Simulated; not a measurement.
**Effect of tensor shear ε_xy = +1.43 % on BP**

Take BP in the zinc blende structure (space group F-43m, No. 216; a = 4.548 Å) as the base. Axes: x, y, z lie along the cube axes.

It is then changed as follows: tensor shear ε_xy = +1.43 % (engineering shear γ = 0.0286); the atoms relax in the strained cell.

Computed with DFT with PBE, PAW potentials and a 420 eV plane-wave cutoff, spin-orbit coupling left out. Γ-centred 12×12×12 mesh, Fermi–Dirac width 0.05 eV.

```csv
quantity,base,changed,shift
volume per atom,11.76 Å³,11.76 Å³,0.00 Å³
space group,F-43m (No. 216),Imm2 (No. 44),–
shortest interatomic distance,1.969 Å,1.957 Å,-0.012 Å
energy relative to the base (free energy F),0 meV/atom,+5.5 meV/atom,+5.5 meV/atom
"pressure (mean of the normal stresses, compression positive)",0.01 GPa,0.10 GPa,+0.098 GPa
band gap,1.25 eV,1.04 eV,-0.21 eV
gap character,–,"indirect, Γ → Γ–X (89 % along)",–
smallest direct gap,3.39 eV,3.04 eV,-0.35 eV
"valence-band top at Γ (three highest levels, from the VBM)","0.00, 0.00, 0.00 eV","0.00, -0.13, -0.24 eV",–
"stress (xx, yy, zz, yz, xz, xy; compression positive)",–,"(0.16, 0.16, -0.01, 0.00, 0.00, -5.28) GPa",–
```

Final structure:

```xyz
2
Lattice="0.0325 2.2742 2.2742 2.2742 0.0325 2.2742 2.3067 2.3067 0.0000" Properties=species:S:1:pos:R:3 pbc="T T T"
B      0.0000     0.0000     0.0054
P      1.1534     1.1534     1.1317
```

Whether these cells are dynamically stable was not tested. k-point labels follow each cell's own Brillouin zone.
